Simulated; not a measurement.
Band offsets of ZnO less AlN at a (10-10) junction, both in the wurtzite type on the lattice of AlN strained by +2 %, plain interfaces, from a 4/4 superlattice relaxed at PBE. Every level ran on that geometry; hybrids on coarser meshes.

Levels used, each named beside its values: PBE (plane waves to 420 eV, PAW); r2SCAN (plane waves to 500 eV, PAW); HSE06 (plane waves to 420 eV, PAW); HSE06 with spin-orbit coupling (plane waves to 420 eV, PAW). Geometries and values that name no level are of the first. Values not marked SOC have no spin–orbit coupling; PBE gaps are too small against experiment. Its k-point mesh 8×5×1, Fermi–Dirac width 0.01 eV. HSE06 ran on meshes of its own (6×4×4, 5×3×1, 5×3×3); its edges and gaps are taken over the mesh and over extra points off it, mostly where PBE has its edges.

```tsv
level	valence offset (eV)	conduction offset (eV)	alignment
PBE	-0.02	-3.10	–
r2SCAN	-0.07	-3.35	type II
HSE06 edges, PBE line-up	?	?	?
HSE06	?	?	type II
HSE06+SOC	?	?	?
```

Q: Fill in the missing entries.

A: 
- HSE06 edges, PBE line-up, valence offset (eV): -0.37
- HSE06 edges, PBE line-up, conduction offset (eV): -3.09
- HSE06 edges, PBE line-up, alignment: type II
- HSE06, valence offset (eV): -0.48
- HSE06, conduction offset (eV): -3.20
- HSE06+SOC, valence offset (eV): -0.48
- HSE06+SOC, conduction offset (eV): -3.19
- HSE06+SOC, alignment: type II

Against the last row, PBE's valence offset differs by +0.46 eV and its conduction offset by +0.09 eV (PBE less that row).
